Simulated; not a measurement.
Formation energies of neutral defects against the elements (graphite for carbon, diatomic gases, S8), in 3C silicon carbide (eV), each at one geometry relaxed with PBE and evaluated with PBE, r2SCAN. Cell and caveats: 64-site cell; 2×2×2 shifted k-points; no spin–orbit coupling; no Hubbard U; energies good to tenths of an eV at best; no band-filling correction, so neutral shallow donors such as N on the C site, whose extra electron sits in the conduction band, come out too high in this small cell; flagged in the runs: for some of the defects a doubtful potential alignment, a strain field that reaches the edge of the cell.

| defect | PBE | r2SCAN |
|---|---|---|
| Sn on the Si site | 2.97 | 2.77 |
| Cr on the Si site | 2.48 | 2.30 |
| Si on the C site | 3.95 | 4.12 |
| O on the C site | -0.65 | -0.20 |
| Si vacancy | 7.65 | 7.59 |
| As on the Si site | 3.19 | 3.42 |
| N on the C site | -0.27 | -0.12 |
| N on the Si site | 6.07 | 6.56 |
| C on the Si site | 3.65 | 4.19 |

PBE less r2SCAN: over the 9 rows with both numbers (drawn at random from the settled rows of this host; unsettled states are left out), mean -0.17 eV, median -0.17 eV, mean size 0.27 eV, from -0.54 to 0.20 eV.
